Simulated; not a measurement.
Band offsets of KF less LiBr at a (001) junction, both in the rock salt type on the lattice of LiBr, plain interfaces, from a 6/6 superlattice relaxed at PBE. Every level ran on that geometry; hybrids on coarser meshes.

Methods: PBE (plane waves to 420 eV, PAW); HSE06 (plane waves to 420 eV, PAW). Geometries and values that name no level are of the first. No spin–orbit coupling; PBE gaps are too small against experiment. Its k-point mesh 6×6×1, Fermi–Dirac width 0.01 eV. HSE06 ran on meshes of its own (5×5×4, 4×4×1); its edges and gaps are taken over the mesh and over extra points off it, mostly where PBE has its edges.

```csv
level,valence offset (eV),conduction offset (eV),alignment
PBE,-0.38,+0.53,type I
"HSE06 edges, PBE line-up",___,___,___
HSE06,___,___,–
```

**Question.** Fill in the missing entries.

**Answer.** 
- HSE06 edges, PBE line-up, valence offset (eV): -1.12
- HSE06 edges, PBE line-up, conduction offset (eV): +0.54
- HSE06 edges, PBE line-up, alignment: type I
- HSE06, valence offset (eV): -1.06
- HSE06, conduction offset (eV): +0.60

Against the last row, PBE's valence offset differs by +0.68 eV and its conduction offset by -0.07 eV (PBE less that row).
